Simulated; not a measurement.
Where the default PAW files enter, the runs use the earlier of the program's two default sets.

Given:

```xyz
12
Lattice="5.1540 0.0000 0.0000 0.8739 5.2576 0.0000 0.0000 0.0000 5.2281" Properties=species:S:1:pos:R:3 pbc="T T T"
Zr     2.1148     4.1556     5.0077
Zr     3.9131     1.1020     0.2204
Zr     4.3500     3.7308     2.3937
Zr     1.6779     1.5268     2.8344
O      5.5347     4.4365     0.8694
O      0.4932     0.8211     4.3587
O      0.9301     3.4499     3.4834
O      5.0977     1.8077     1.7447
O      2.3344     0.1125     1.3458
O      3.6935     5.1451     3.8823
O      3.2565     2.5163     3.9599
O      2.7713     2.7413     1.2682
```

Space group of this cell: P2_1/c. The cell is taken as given.

These are r2SCAN (plane waves, PAW) values and carry that method's errors.

The current runs along the normal of the first two printed vectors; no spin-orbit coupling. Scaled by the factor s: all lengths (ions clamped). Meshes 6×6×6 and 6×6 across the current in all rows.

```json
[
 {"s": "0.98", "mean pressure (GPa)": "16.3", "band gap (eV)": "?"},
 {"s": "1.00", "mean pressure (GPa)": "-0.2", "band gap (eV)": "4.14"},
 {"s": "1.02", "mean pressure (GPa)": "-12.8", "band gap (eV)": "3.91"}
]
```

Question: Take the slope of the band gap against ln s from the two given rows, extrapolate to s = 0.98, and say what the run there gives.

Answer: Slope = (3.91 − 4.14) / ln 1.02 = -11.6 eV. The line gives 4.14 + (-11.6) × ln 0.98 = 4.37 eV. The run gives 4.39 eV, which is on the line within the rounding of the given gaps.
